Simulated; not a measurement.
**MgO: holes 1.0×10^22 cm⁻³**

The parent structure is MgO in the rock salt structure (space group Fm-3m, No. 225; a = 4.254 Å).

Now apply this change: 0.192 holes added to each cell, a density of 1.0×10^22 cm⁻³, with a uniform compensating background at fixed cell and a 300 K Fermi–Dirac width.

Method: PBE/PAW, no SOC, no spin polarisation (holes in the O 2p bands may order magnetically, which was not tried). k-mesh 31×31×31 (Γ-centred); smearing 0.0259 eV (Fermi–Dirac).

- Gap between the host's bands: 4.82 eV (base 4.46 eV)
- Gap character: direct at Γ (base direct at Γ)
- Fermi level relative to the doped band's edge (positive inside the band; to 0.05 eV): +0.30 eV

Cost of the whole job for the changed cell (relaxation, final SCF and bands): very roughly 22 core-seconds.

Charged cell with a jellium background: band edges are those of the host's band count, and energies are not comparable with the neutral cell. Relaxations keep the symmetry of their start, so a distortion to a lower symmetry or another phase is not found.
